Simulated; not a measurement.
(ZnO)15/(CdO)5 wurtzite (0001) superlattice on CdO (CdO held in this type, which need not be the stable form)

A (0001) superlattice of 15 layers of ZnO and 5 of CdO (both started in the wurtzite type; the strongly stretched ZnO has relaxed to nearly flat layers, as in hexagonal BN, and is no longer wurtzite), in-plane lattice that of CdO; the cell holds Zn15O20Cd5 (CdO held in this type, which need not be the stable form).

All values come from PBE (plane waves to 420 eV, PAW). Scalar-relativistic, without spin–orbit coupling; PBE gaps are too small against experiment, but here HSE06 at the same geometry, on a coarser 6×6×1 mesh, also finds the gap closed. Its k-point mesh 12×12×1, Fermi–Dirac width 0.01 eV.

period: 45.95 Å
in-plane lattice vector: 3.670 Å
strain of bulk ZnO held on this lattice, in plane and along the normal: +11.91 %, then -20.01 %
PBE gap of the superlattice over the mesh and listed points off it: closed, bands overlapping by 0.2 eV

```xyz
40
Lattice="3.6700 0.0000 0.0000 -1.8350 3.1783 0.0000 0.0000 0.0000 45.9526" Properties=species:S:1:pos:R:3 pbc="T T T"
Zn     0.0000     2.1188     0.2381
O      0.0000     2.1188     2.2978
Zn     1.8350     1.0594     2.3516
O      1.8350     1.0594     4.4286
Zn     0.0000     2.1188     4.4798
O      0.0000     2.1188     6.5586
Zn     1.8350     1.0594     6.6000
O      1.8350     1.0594     8.6814
Zn     0.0000     2.1188     8.7211
O      0.0000     2.1188    10.8027
Zn     1.8350     1.0594    10.8411
O      1.8350     1.0594    12.9230
Zn     0.0000     2.1188    12.9610
O      0.0000     2.1188    15.0429
Zn     1.8350     1.0594    15.0805
O      1.8350     1.0594    17.1624
Zn     0.0000     2.1188    17.1998
O      0.0000     2.1188    19.2814
Zn     1.8350     1.0594    19.3191
O      1.8350     1.0594    21.3999
Zn     0.0000     2.1188    21.4381
O      0.0000     2.1188    23.5146
Zn     1.8350     1.0594    23.5572
O      1.8350     1.0594    25.6243
Zn     0.0000     2.1188    25.6789
O      0.0000     2.1188    27.7240
Zn     1.8350     1.0594    27.8015
O      1.8350     1.0594    29.8120
Zn     0.0000     2.1188    29.9738
O      0.0000     2.1188    32.0179
Cd     1.8350     1.0594    32.4655
O      1.8350     1.0594    34.8022
Cd     0.0000     2.1188    35.2995
O      0.0000     2.1188    37.6335
Cd     1.8350     1.0594    38.1233
O      1.8350     1.0594    40.4697
Cd     0.0000     2.1188    40.9347
O      0.0000     2.1188    43.3151
Cd     1.8350     1.0594    43.6908
O      1.8350     1.0594    46.0829
```
